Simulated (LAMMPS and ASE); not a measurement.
Interatomic potentials scored against PBE on 6 thermal frames of W (bcc), 54 atoms, from CHGNet MD at 1850 K and 0 GPa (started from the crystal; by its diffusion the run was solid).

Reference: DFT, PBE, plane waves, the unnamed code's default PAW set, run with the unnamed code at one k-point, whose own sampling error enters the misses (most for metals); rms force 1.91 eV/Å, static pressure 2.3 GPa, which carries the basis error of a finite cutoff. Potentials ran in LAMMPS and ASE. The frames were drawn by MD with CHGNet 0.3.0, so they lie where that potential goes, which can favour it. The MPtrj networks were trained on PBE and PBE+U, and their training set holds relaxations of crystals, many of these compositions among them. Potentials trained on another functional, or fitted to measurement, also carry the gap between that and the reference.

- SNAP W_2940_2017_2.snap: classical MD, LAMMPS pair style snap, file W_2940_2017_2.snap
- SevenNet-l3i5: SevenNet-l3i5, trained on MPtrj
- EAM-type W_zhou.eam.alloy: classical MD, LAMMPS pair style eam/alloy, file W_zhou.eam.alloy
- SevenNet-0: SevenNet-0, trained on MPtrj
- fitted Lennard-Jones: Lennard-Jones 12-6 pair potential, with sigma and epsilon fitted to these very forces
- CHGNet 0.3.0: CHGNet 0.3.0, trained on MPtrj (PBE and PBE+U)
- CHGNet r2SCAN: CHGNet transfer-learned on r2SCAN data
- MEAM library.meam-W: classical MD, LAMMPS pair style meam, file library.meam (library.meam-W)
- MEAM WL.meam: classical MD, LAMMPS pair style meam, file WL.meam

```
potential                  force RMSE (eV/Å)  RMSE over rms force  force correlation  relative energy RMSE (meV/atom)  static pressure miss (GPa)
-------------------------  -----------------  -------------------  -----------------  -------------------------------  --------------------------
SNAP W_2940_2017_2.snap                 0.42                 0.22               0.98                              5.0                        +1.6
MEAM WL.meam                            0.49                 0.26               0.97                               12                        -8.4
SevenNet-l3i5                           0.61                 0.32               0.97                              9.4                        -4.2
EAM-type W_zhou.eam.alloy               0.63                 0.33               0.97                               14                        -5.9
SevenNet-0                              0.74                 0.39               0.96                               14                        +0.7
CHGNet 0.3.0                            0.78                 0.41               0.97                               14                        -3.4
fitted Lennard-Jones                    1.00                 0.52               0.85                               28                        +5.6
CHGNet r2SCAN                            1.2                 0.61               0.97                               19                        -7.4
MEAM library.meam-W                      1.5                 0.80               0.81                               17                        -2.2
```

Caution: the potential MEAM library.meam-W is a first-neighbour MEAM set with a 4 Å cutoff, used here without a parameter file and away from the static properties it was fitted to.
